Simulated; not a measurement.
The starting structures come from a database of crystals and need not be the phases stable at ambient conditions.

By PBEsol, the system below comes out a metal.

Data:

```
CELL_PARAMETERS angstrom
      5.52748     0.00000     0.00000
     -2.76374     4.78694     0.00000
      2.76374     1.59565     2.25659
ATOMIC_POSITIONS crystal
  Ni 0.50000 0.50000 0.00000
  Ni 0.50000 0.00000 0.00000
  Ni 0.00000 0.50000 0.00000
  Sn 0.00000 0.00000 0.00000
  N  0.00000 0.50000 0.50000
```

Space group of this cell: Pm-3m, anti-perovskite. The cell is taken as given; by PBEsol its mean pressure is -8.2 GPa.

The current flows along the normal of the first two printed cell vectors, the (111) plane of the conventional cell. No spin-orbit coupling; the value is a mean over 0.1 eV about the Fermi level.

Q: State the ballistic conductance per area according to PBEsol run with an electronic-structure code.

A: 0.66 × 10¹⁵ S/m² for both spins.
